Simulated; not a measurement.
Consider TiN in the rock salt structure (space group Fm-3m, No. 225; a = 4.2474 Å; relaxed with 0.1 eV smearing). Axes: x, y, z lie along the cube axes.

The values are results of PBE, no spin-orbit coupling, earlier PAW set, not measurements.

Strains are applied to the cell and any free atomic positions relax; under biaxial strain the out-of-plane vector relaxes too.

One change was made to it. Results:

The energy rises by 1.4 meV/atom; the shortest interatomic distance decreases by 0.014 Å (2.124 Å → 2.110 Å).

Task: What was done to the base?
A. uniaxial strain ε_xx = −0.34 %
B. isotropic strain +4.15 %
C. biaxial strain −0.64 %, plane normal [110], relaxed out of plane

Result: C, biaxial strain −0.64 %, plane normal [110], relaxed out of plane. For comparison, the energy relative to the base in the other runs: isotropic strain +4.15 % gives +112 meV/atom; uniaxial strain ε_xx = −0.34 % gives +0.2 meV/atom.

Stability against distortions was not tested. All final runs are without spin polarisation. An odd electron count without spin: TiN.
